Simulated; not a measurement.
Functionals compared on NH2 on the 1x1 (100) surface of rock-salt MgO (cut with top plane Mg + O), one in a 2x2 cell, started at the site 'top Mg', in the program (plane waves, PAW). The structure was relaxed with PBE; the other rows are single points on it, each with its references at the same level. Cutoff 420 eV (500 eV for r2SCAN). The points keep PBE's geometry, so the relaxation of a polaron and the settling of charge on one site are left out.

Host crystal: rock-salt MgO, with a band gap (PBE, scalar-relativistic without spin-orbit coupling).

Model: 35-atom slab, 6.4 Å thick at the start under the adsorbate (thin: gaps and levels are the slab's own), 3x3x1 mesh, Fermi-Dirac 0.01 eV, dipole correction, 16 atoms held, the rest relaxed; held to the start's symmetry, so lower structures may exist; spin-polarised, ending with about 1.0 μB a cell; orders that need a larger cell were not tried, no spin-orbit, no U, no dispersion correction. At the end it is bonded to Mg. In PBE this state lies 0.09 eV over the lowest of the starts that converged ('bridge Mg-O (span 2.1 Å)'). These notes are the PBE run's. RPBE: The program's check for a lower electronic state was not made. r2SCAN: The program's check for a lower electronic state was not made. Adsorption energies are against NH3(g) − ½ H2(g). A negative adsorption energy means that the adsorbate is more stable on the surface than in its reference.

| functional | adsorption energy (eV) | magnetic moment of the cell (μB) | rough cost of the single point |
|---|---|---|---|
| PBE | 2.13 | 1.00 | – |
| RPBE | 2.13 | 1.00 | about 3 core-minutes (a rough figure) |
| r2SCAN | (withheld) | 1.00 | about 5 core-minutes (a rough figure) |

Question: Fill in the missing entries.

Answer: 
- r2SCAN, adsorption energy (eV): 1.98

The program is a first-principles code.
